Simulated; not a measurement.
Structure of molten silicon nitride (Si36N48) (periodic cell): The frame is taken from the liquid, at a set temperature of 3300 K (mean kinetic temperature of the stretch 3297 K), run with the CHGNet potential and a short-range wall. N atoms were pushed apart under 1.9 Å during the dynamics, to hinder bonds among them. The volume is set by the preparation, not predicted. It is a model cell: composition and starting density were chosen by hand, and all elements were melted together. Levels lie close to the Fermi energy in this frame, and no moments were tried. The stretch lasted under a few ps.

```
N4Si3
1.0
   10.09397     0.00000     0.00000
    0.00000    10.09397     0.00000
    0.00000     0.00000    10.09397
Si N
36 48
Cartesian
 10.06916   9.03563   8.44972
  0.67123  10.08669   1.08350
  8.61829   5.64922   7.59558
  8.31939   6.01606   3.98124
  4.67704   8.05765   3.33627
  2.36395   2.11353   7.36739
  4.41081   2.25210   0.80722
  2.14948   5.78407   4.29802
  8.99679   7.55415   1.31152
  8.37486   4.55049  10.09126
  4.47045   9.25249   0.39681
  5.71465   1.16803   2.95276
  3.36014   7.20197   0.21316
  0.91954   6.42659   6.60570
  1.49862   9.12858   5.97070
  7.91045   3.81881   5.21483
  7.36592   2.63039   9.71449
  4.29863   3.29970   8.80714
  0.85036   3.98436   8.66269
  3.99933   5.72358   8.08156
  1.18065   3.33986   5.11294
  6.94985   7.48560   6.00969
  7.94368   0.13884   6.02154
  4.93767   5.35190   3.73151
  0.24753   4.95038   2.11145
  1.65226   7.26024   2.04008
  2.60107  10.06601   8.80496
  4.79636   0.07061   5.64882
  4.14456   3.13669   5.56736
  6.99750   3.07132   2.50864
  6.61651   6.67352   8.96155
  8.48564   0.22457   0.96375
  4.50199   6.91658   6.16929
  9.31689   1.56372   8.32677
  8.40503   9.14809   3.69228
  0.03911   2.06833   3.51841
  4.60980   4.18692   7.27789
  2.70473   0.26129   7.21084
  3.22307   6.69649   2.96942
  1.02894   5.13228   5.37108
  5.99995   6.70824   7.31096
  6.48466   9.31414   6.33755
  2.42368   3.58762   8.22333
  3.66717   4.53099   4.16526
  3.26659   8.58859   5.54041
  7.52698   1.48677   3.04849
  5.36139   6.56569   4.76860
  8.39907   1.35622   9.80003
  0.87736   3.56155   2.87425
  2.59976   2.39529   5.33226
  8.06188   3.62109   8.28486
  0.42471   5.63287   7.95608
  9.55380   2.91879   4.97180
  0.14916   2.75328   7.54949
  5.21842   3.09566   2.29129
  4.62514   7.93306   1.58883
  2.76018   8.99957   0.03700
  8.89188   6.02138   1.95170
  1.83374   9.12809   1.87022
  1.00278   0.85938   9.33998
  8.36003   6.37732   9.73821
  5.54343   2.46415   9.49219
  7.55697   4.48088   3.55099
  3.58074   1.82991   9.34988
  2.89793   6.35476   6.85835
  5.17144   9.45937   3.59375
  9.38065   9.06992   0.48518
  8.35611   5.45647   5.83071
  3.20365   4.20683   0.72563
 10.00921   4.37145   0.39034
  8.34983   7.35539   4.88648
  4.05652   4.86266   9.89163
  5.46639   7.61791   9.77175
  7.68598   8.52304   2.06356
  7.95845   7.35660   7.50291
  5.39321   1.86446   5.50617
  8.08812   1.88643   6.22198
  1.27045   8.02353   7.28703
  8.94878   0.12245   7.52550
  0.93361   6.23078   3.13212
  9.63558   0.99133   2.22638
  9.13700  10.06472   4.91304
  7.38727   3.49503   0.95873
  5.06077   0.58639   1.35777
```

All values below come from PBE, scalar-relativistic without spin-orbit coupling (plane waves to 420 eV, PAW). Sampling: the zone centre alone; Fermi-Dirac width 0.1 eV; no spin polarisation. One k-point is coarse where levels lie close to the Fermi energy, as here: forces can move by some tenths of an eV/Å on a denser mesh.

Q: What static pressure (without the ions' kinetic part) does the frame have on this sampling and cutoff?

A: -2.54 GPa

Q: Predict the force on each atom.

A: 
| atom | Fx | Fy | Fz |
|---|---|---|---|
| Si1 | -1.54 | 0.56 | -1.91 |
| Si2 | 2.19 | 1.05 | 0.22 |
| Si3 | 1.81 | 1.20 | 0.22 |
| Si4 | 1.05 | -2.69 | -2.19 |
| Si5 | -4.81 | -6.96 | -2.10 |
| Si6 | -2.92 | -1.48 | -1.69 |
| Si7 | 2.45 | -0.93 | 1.36 |
| Si8 | 3.66 | -0.40 | -2.97 |
| Si9 | -2.31 | -0.07 | -1.92 |
| Si10 | 1.71 | 4.16 | 0.17 |
| Si11 | 3.44 | 0.90 | 2.89 |
| Si12 | -0.78 | -3.09 | -0.08 |
| Si13 | 1.47 | -1.33 | 0.71 |
| Si14 | 3.85 | -1.17 | 0.89 |
| Si15 | 3.68 | 1.17 | -0.39 |
| Si16 | 2.38 | -2.32 | 1.81 |
| Si17 | -5.20 | -1.23 | -5.13 |
| Si18 | -1.33 | 2.68 | -3.56 |
| Si19 | -2.51 | 1.66 | 0.07 |
| Si20 | -1.90 | -1.78 | -0.36 |
| Si21 | -1.31 | 3.15 | 0.15 |
| Si22 | 2.31 | 1.53 | 1.49 |
| Si23 | -0.47 | 1.69 | 3.36 |
| Si24 | 1.25 | 0.26 | -4.58 |
| Si25 | -0.69 | -0.75 | -1.97 |
| Si26 | 3.28 | 3.63 | -0.73 |
| Si27 | -1.48 | 2.88 | 3.46 |
| Si28 | 1.53 | -1.60 | -1.80 |
| Si29 | 1.19 | 1.86 | -0.18 |
| Si30 | -0.34 | 1.87 | 0.52 |
| Si31 | 3.29 | 2.94 | -1.15 |
| Si32 | -4.61 | 3.07 | 4.48 |
| Si33 | -4.59 | 2.88 | 1.40 |
| Si34 | 1.22 | 0.17 | -1.32 |
| Si35 | -0.76 | -2.20 | -0.27 |
| Si36 | -1.65 | 0.33 | -2.69 |
| N37 | 0.68 | -1.67 | -1.17 |
| N38 | -0.47 | 2.64 | -2.55 |
| N39 | 0.58 | 1.73 | 2.85 |
| N40 | 0.53 | -0.67 | 0.77 |
| N41 | -5.69 | -1.48 | -1.16 |
| N42 | -1.39 | -0.32 | -2.16 |
| N43 | 1.18 | 0.66 | 0.95 |
| N44 | -3.42 | -3.31 | 4.27 |
| N45 | 3.19 | 0.48 | -0.46 |
| N46 | -4.09 | 0.72 | -0.68 |
| N47 | 2.51 | 3.59 | 0.21 |
| N48 | -0.49 | -0.80 | -0.10 |
| N49 | -0.62 | -2.65 | 2.66 |
| N50 | -1.77 | -0.13 | 3.13 |
| N51 | -0.57 | 2.20 | 4.37 |
| N52 | -3.45 | -2.57 | 1.92 |
| N53 | 0.31 | -1.05 | -1.37 |
| N54 | 2.96 | 0.19 | 0.83 |
| N55 | 0.32 | -3.11 | 1.11 |
| N56 | -1.08 | 0.06 | -1.45 |
| N57 | 3.21 | 0.04 | -2.50 |
| N58 | -0.71 | -1.60 | 4.83 |
| N59 | -1.86 | -2.27 | 1.72 |
| N60 | -0.39 | -4.00 | 1.30 |
| N61 | -3.20 | -2.14 | -0.30 |
| N62 | 4.86 | 0.62 | 1.15 |
| N63 | -1.26 | -1.77 | 1.49 |
| N64 | -2.81 | -3.87 | 0.42 |
| N65 | 2.43 | -0.81 | -0.02 |
| N66 | 3.10 | 9.31 | 4.46 |
| N67 | 4.21 | -2.53 | -3.95 |
| N68 | -1.18 | -5.55 | 0.22 |
| N69 | 3.02 | 1.36 | -2.24 |
| N70 | 3.27 | -0.86 | -0.92 |
| N71 | -1.57 | 6.79 | -3.25 |
| N72 | -1.86 | -2.21 | 2.08 |
| N73 | -2.04 | 1.19 | -0.37 |
| N74 | 1.71 | 2.50 | 2.37 |
| N75 | 2.04 | -0.71 | 1.54 |
| N76 | -2.55 | -1.38 | -0.65 |
| N77 | -1.56 | 3.17 | -0.62 |
| N78 | -3.34 | 1.74 | 1.12 |
| N79 | 1.86 | -2.78 | 1.11 |
| N80 | -1.25 | -1.75 | 0.26 |
| N81 | 2.46 | -2.44 | -2.76 |
| N82 | 1.44 | -1.55 | -3.64 |
| N83 | 1.91 | 3.57 | 0.65 |
| N84 | -1.69 | 1.76 | -1.67 |
(forces in eV/Å)
